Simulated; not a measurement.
Consider HfPbO₃ in the cubic perovskite structure (space group Pm-3m, No. 221; a = 4.119 Å; a cell from a computed database, its experimental status unchecked).

It is then changed as follows: every Pb is replaced by Si, then cell and atoms are relaxed.

Levels (PAW): PBEsol (420 eV, spin-orbit coupling left out); PBEsol+SOC (420 eV, noncollinear with spin-orbit coupling).

The geometry is relaxed with PBEsol.

PBEsol pressure: 0.00 GPa
PBEsol band gap: 1.30 eV
PBEsol smallest direct gap: 1.39 eV

Q: Predict the pressure, band gap and smallest direct gap from PBEsol+SOC.

A: The pressure goes from zero to -0.20 GPa; the band gap stays 1.30 eV; the smallest direct gap decreases by 0.01 eV to 1.38 eV.

Single points use the geometry relaxed with PBEsol. Differences between runs with and without spin-orbit coupling are approximate. Spin-orbit coupling, missing from the scalar runs, can matter with Hf. Stability against distortions was not tested. As relaxed here, HfSiO3 is a hypothetical phase, not in the database extracts checked. Many cubic perovskites are stable only at high temperature; tilts and polar distortions were not tested.
